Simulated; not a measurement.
**Energy of HfSi (space group No. 225) less that of HfSi (space group No. 62), by level of theory**

No measured value is used here. The No. 225 phase is a hypothetical rocksalt cell.

```json
[
 {"level (code)": "PBE", "value (meV/atom)": "252"},
 {"level (code)": "PBEsol", "value (meV/atom)": "…"},
 {"level (code)": "PBE-D3(BJ)", "value (meV/atom)": "302"},
 {"level (code)": "r²SCAN", "value (meV/atom)": "253"}
]
```

Some entries are withheld; supply them.


- PBEsol, value (meV/atom): 297

Density-functional levels without +SOC have no spin–orbit coupling. Each level is taken at its own relaxed cell. The program's density-functional and Hartree–Fock values are scalar-relativistic unless marked +SOC, with PAW data made under PBE.
